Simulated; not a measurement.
## Band gap of GeS₂ (I-42d, No. 122, 6 atoms in the cell; start mp-7582) at several levels of theory

No measured value is used here.

```
level (code)                                      value (eV)  cell (Å³/atom)
-------------------------------------------  ---------------  --------------
r²SCAN+rVV10                        2.82 (indirect)           23.31
dielectric-dependent PBEsol hybrid  3.53 (indirect)           23.48
HSE06                               3.78 (indirect)           24.66
PBE0                                4.49 (indirect)           24.57
r²SCAN0                             4.45 (indirect)           23.48
```

Computed values are for a static lattice. Spin–orbit coupling is included only where a level's name says +SOC; with heavier elements it mostly lowers gaps and can invert bands.  HSE06, PBE0: the relaxation could not lower the start's symmetry, so the cell can be a saddle point above a distorted one. Values are at the level's own equilibrium cell; dielectric-dependent PBEsol hybrid at the PBEsol cell; r²SCAN0 at the PBEsol cell. Cutoffs and k meshes differ between the levels. The program's density-functional and Hartree–Fock values are scalar-relativistic unless marked +SOC, with PAW data made under PBE.

A start named mp-… is a Materials Project structure, which need not be a measured phase.

The program is a first-principles code.
